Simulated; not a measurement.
**AlNi3 under a change: Ni → B**

Consider AlNi₃ in the Cu3Au type structure (space group Pm-3m, No. 221; a = 3.519 Å; weakly magnetic (sensitive to the mesh)).

Now apply this change: B takes the place of Ni on all its sites; the structure is relaxed again.

The values are results of plane-wave PAW DFT at the PBEsol level (unnamed code 420 eV), without spin-orbit coupling, not measurements. Settings: 15×15×15 k-points, 0.05 eV Fermi–Dirac smearing, for the changed cell.

- Volume per atom: 7.77 Å³ (base 10.90 Å³)
- Density: 3.17 g/cm³ (base 7.74 g/cm³)
- Lattice parameter a: 3.145 Å (base 3.519 Å)
- Space group: Pm-3m (No. 221) (base Pm-3m (No. 221))
- Shortest interatomic distance: 2.224 Å (base 2.488 Å)
- Band gap: zero (base zero)

Final structure:

```xyz
4
Lattice="3.1447 0.0000 0.0000 0.0000 3.1447 0.0000 0.0000 0.0000 3.1447" Properties=species:S:1:pos:R:3 pbc="T T T"
Al     0.0000     0.0000     0.0000
B      0.0000     1.5724     1.5724
B      1.5724     0.0000     1.5724
B      1.5724     1.5724     0.0000
```

The magnetic state is the one reached from the starting moments; the real material's order can differ, and small cells can't hold many antiferromagnetic ones. Stability against distortions was not tested. As relaxed here, AlB3 is a hypothetical phase, not in the database extracts checked. Spin-polarised in the final run: base; the other runs are not.
